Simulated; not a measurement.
The parent structure is LiF in the rock salt structure (space group Fm-3m, No. 225; a = 4.068 Å). Axes: x, y, z lie along the cube axes.

All numbers come from plane-wave PAW DFT at the PBE level (unnamed code 420 eV), scalar-relativistic without spin-orbit coupling.

Strains are applied to the cell and any free atomic positions relax.

One change was made to it. Results:

The shortest interatomic distance stays 3.844 bohr; the band gap falls by 0.03 eV (8.83 eV → 8.80 eV); the gap character remains direct at Γ; the energy hardly moves.

### Question
Which change produced these results?
A) tensor shear ε_xy = +0.57 %
B) tensor shear ε_xy = +1.43 %
C) tensor shear ε_xy = +2.00 %

### Answer
A, tensor shear ε_xy = +0.57 %. For comparison, the band gap in the other runs: tensor shear ε_xy = +2.00 % gives 8.72 eV; tensor shear ε_xy = +1.43 % gives 8.75 eV.

Whether these cells are dynamically stable was not tested. Labels are those of the standard path for the cell's own space group.
